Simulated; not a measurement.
## BP: energy against strain

BP (zinc blende, F-43m, 11.762 Å³/atom at rest, cube axes along x, y and z) under a strain ε along a cube axis (axis z), the other axes held. PBE in a plane-wave DFT program (PAW, default set), 420 eV, 12×12×12 Γ-centred mesh, Fermi-Dirac smearing 0.05 eV; ions are relaxed within the symmetry of each cell.

Here s stands for strain and y for E less E0.

| strain (%) | E less E0 (meV/atom) |
|---|---|
| -3.00 | ? |
| -1.50 | 2.85 |
| -1.00 | 1.26 |
| -0.50 | 0.32 |
| 0.00 | 0.00 |
| 0.50 | 0.31 |
| 1.00 | 1.24 |
| 1.50 | 2.77 |

The 7 complete rows are fitted with a parabola, y against s. Least squares gives y = 0.002 - 0.0207·s + 1.2481·s². Residuals (row less fit): 0.009, -0.011, -0.004, -0.002, 0.006, 0.011, -0.009; standard error 0.011 (degrees of freedom: 4). Twice the quadratic coefficient over the volume, 2 × 1.2481 meV × 10⁴ × 0.1602 / 11.762 Å³, is the elastic constant C11 = 340 ± 1.3 GPa.

Question: Predict the withheld y at s = -3.00 from the fit, and compare with the calculation.

Answer: y = 0.002 - 0.0207 × (-3.0) + 1.2481 × (-3.0)² = 11.297 meV/atom. The calculation gives 11.47 meV/atom, 0.173 meV/atom above the prediction (1.5 % of the range of y in the table). The row lies outside the fitted rows, so this is an extrapolation. From the scatter of the fitted rows alone, a prediction at this place has a standard error of 0.041 meV/atom, so the miss is 4.2 times that.

One order more, fitted to all 13 runs of the series, follows each within 0.01, so the miss is the next term of a smooth law. Rows are the converged runs of the series near zero and its far end; series whose fitted rows scatter by over a few per cent of the range, as at a crossing or softening among them, aren't shown in this form. Most that stay on the fit to the last digits aren't either.
